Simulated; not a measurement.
A structure of CdI2 on CdI2 on CdI2 on CdI2 (CdI2 octahedral (1T); facing atoms over hollows or bridges) off equilibrium:

```xyz
12
Lattice="4.2465 0.0000 0.0000 -2.1232 3.6776 0.0000 0.0000 0.0000 41.0600" Properties=species:S:1:pos:R:3 pbc="T T T"
I      2.1232     1.2258     9.0000
Cd     0.0000     0.0000    10.7200
I      0.0000     2.4517    12.4400
I      2.1232     1.2258    15.5400
Cd     0.0000     0.0000    17.2600
I      0.0000     2.4517    18.9800
I      2.1232     1.2258    22.0800
Cd     0.0000     0.0000    23.8000
I      0.0000     2.4517    25.5200
I      2.1232     1.2258    28.6200
Cd     0.0000     0.0000    30.3400
I      0.0000     2.4517    32.0600
```

Calculation: PBE+D3(BJ) (plane waves to 420 eV, PAW). Spin–orbit coupling is left out. Its k-point mesh 9×9×1, Fermi–Dirac width 0.01 eV. A dipole correction is on.

### Question
What forces act on the atoms (eV/Å, in the order given)?

### Answer
```json
[
 {"atom": "I1", "Fx": "0.000", "Fy": "0.000", "Fz": "-0.070"},
 {"atom": "Cd2", "Fx": "0.000", "Fy": "0.000", "Fz": "0.014"},
 {"atom": "I3", "Fx": "0.000", "Fy": "0.000", "Fz": "-0.076"},
 {"atom": "I4", "Fx": "0.000", "Fy": "0.000", "Fz": "0.088"},
 {"atom": "Cd5", "Fx": "0.000", "Fy": "0.000", "Fz": "0.001"},
 {"atom": "I6", "Fx": "0.000", "Fy": "0.000", "Fz": "-0.088"},
 {"atom": "I7", "Fx": "0.000", "Fy": "0.000", "Fz": "0.087"},
 {"atom": "Cd8", "Fx": "0.000", "Fy": "0.000", "Fz": "-0.001"},
 {"atom": "I9", "Fx": "0.000", "Fy": "0.000", "Fz": "-0.088"},
 {"atom": "I10", "Fx": "0.000", "Fy": "0.000", "Fz": "0.076"},
 {"atom": "Cd11", "Fx": "0.000", "Fy": "0.000", "Fz": "-0.013"},
 {"atom": "I12", "Fx": "0.000", "Fy": "0.000", "Fz": "0.070"}
]
```
